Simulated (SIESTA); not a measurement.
## A worked fit of the energy of slabs against their depth, with one run withheld: the (111) slab of HfO2 (cut from a parent of space group no. 225; 9 atoms in the cell)

```xyz
9
Lattice="3.5813 0.0000 0.0000 1.7907 3.1015 0.0000 0.0000 0.0000 21.3103" Properties=species:S:1:pos:R:3 pbc="T T T"
Hf     3.5813     2.0677     7.7310
Hf     0.0000     0.0000    10.6551
Hf     1.7907     1.0338    13.5793
O      1.7907     1.0338     7.0000
O      0.0000     0.0000     8.4620
O      3.5813     2.0677     9.9241
O      1.7907     1.0338    11.3862
O      0.0000     0.0000    12.8482
O      3.5813     2.0677    14.3103
```
(The smallest cell of the table.)

Method of the run: GGA PBE, numerical atomic orbitals DZP, PseudoDojo PBE standard norm-conserving potentials (rewritten from UPF to PSML) in SIESTA 5.4.2.

Base settings: XC.functional = GGA; XC.authors = PBE; potentials = PseudoDojo PBE standard; PAO.BasisSize = DZP; PAO.EnergyShift = 0.005 Ry; MeshCutoff = 350 Ry; kgrid.MonkhorstPack = 4 4 1; OccupationFunction = FD; ElectronicTemperature = 232.09 K; MaxSCFIterations = 150.

The starting cell has typed, rounded lattice constants, without a prior relaxation at this level. The slab is cut from that crystal, and its faces are unrelaxed. Its lattice was rescaled by up to half a per cent. Spin polarisation is off, though cut faces can carry moments; a gap of a slab can lie between surface states. Values carry the incompleteness of an atom-centred basis.

Deep slabs follow E = 2Aγ + N·e, so a straight line through E against N gives the surface energy without a separate bulk run; a round N·e is taken off to keep the numbers short. The area A is 11.108 Å².

| atoms N | E − N·(-813.219 eV) (eV) |
|---|---|
| 9 | 0.8925 |
| 12 | ? |
| 15 | 0.5358 |
| 18 | 0.3567 |
| 21 | 0.1784 |
| 24 | 0.0007 |

Problem. Fit the line to the 5 rows given and predict the withheld one.

Solution. Means: x̄ = 17.400, ȳ = 0.39282. Σ(x − x̄)(y − ȳ) = -7.922 and Σ(x − x̄)² = 133.2, so b = -0.05947 and a = ȳ − b·x̄ = 1.4276; γ = a/2A = 1.030 J/m² (unrelaxed) and e = -813.2785 eV per atom. The largest residual of the fitted rows is 0.00044. At x = 12 the line gives 0.7140 eV. The run gave 0.7136 eV, a miss of 0.0004 eV. The table is a window of a longer ladder. The rows were chosen because the form fits them, the withheld one included, so this shows the method and is no test of the form.

Left out of this page: 1 run of the series outside the window shown, repeating another row's setting, or not comparable.
